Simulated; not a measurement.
Partial pair distribution functions of a relaxed model of amorphous silicon carbide (Si24C40), broadened by 0.06 Å; density 2.93 g/cm³. Computed with PBE, scalar-relativistic without spin-orbit coupling (plane waves to 420 eV, PAW).

The cell was made by melting and quenching with the CHGNet potential and then relaxed with DFT. The hot cell started wider than the set density and was brought back towards it in steps. It is the lowest in DFT energy of 2 quenches. It is a model cell: composition and starting density were chosen by hand, and all elements were melted together. No dispersion term was used. A short ab initio anneal came between quench and relaxation. Its density started from a set value of 3.04 and ended at 2.93 g/cm³. The simulated quench (nominally 860 K/ps over its main leg) is rapid and tends to freeze in more defects than a deposited or slowly cooled glass has. A cell of this size samples the disorder only roughly. The volume was free in the relaxation, at fixed shape. Stress components on the final sampling reach 4.0 GPa. On a 2×2×2 Γ-centred mesh force components of up to 0.22 eV/Å stay, since the relaxation ran on one k-point at (1/4, 1/4, 1/4).

| r (Å) | g Si-C | g C-C | g Si-Si |
|---|---|---|---|
| 1.20 | 0.00 | 0.00 | 0.00 |
| 1.30 | 0.00 | 0.29 | 0.00 |
| 1.40 | 0.00 | 2.29 | 0.00 |
| 1.50 | 0.00 | 4.33 | 0.00 |
| 1.60 | 0.00 | 2.37 | 0.00 |
| 1.70 | 0.18 | 0.24 | 0.00 |
| 1.80 | 2.05 | 0.00 | 0.00 |
| 1.90 | 5.60 | 0.00 | 0.00 |
| 2.00 | 3.23 | 0.00 | 0.00 |
| 2.10 | 0.69 | 0.00 | 0.01 |
| 2.20 | 0.14 | 0.04 | 0.27 |
| 2.30 | 0.08 | 0.38 | 1.02 |
| 2.40 | 0.13 | 0.65 | 1.02 |
| 2.50 | 0.36 | 1.15 | 1.15 |
| 2.60 | 0.61 | 1.45 | 0.78 |
| 2.70 | 1.05 | 0.92 | 1.56 |
| 2.80 | 1.23 | 0.62 | 1.56 |
| 2.90 | 1.26 | 0.66 | 1.58 |
| 3.00 | 1.05 | 1.41 | 1.49 |
| 3.10 | 1.03 | 1.91 | 1.60 |
| 3.20 | 1.07 | 1.70 | 1.67 |
| 3.30 | 1.03 | 1.52 | 1.26 |
| 3.40 | 0.97 | 1.32 | 0.94 |
| 3.50 | 0.88 | 0.96 | 1.32 |
| 3.60 | 0.95 | 0.92 | 1.41 |
| 3.70 | 1.16 | 0.83 | 0.99 |
| 3.80 | 0.98 | 0.99 | 1.04 |
| 3.90 | 0.88 | 0.95 | 0.74 |
| 4.00 | 1.17 | 0.87 | 0.59 |
| 4.10 | 1.25 | 0.77 | 0.54 |
| 4.20 | 1.16 | 0.78 | 0.50 |
| 4.30 | 1.08 | 1.00 | 0.81 |

Within 2.24 Å each Si has 3.38 C neighbours on average.
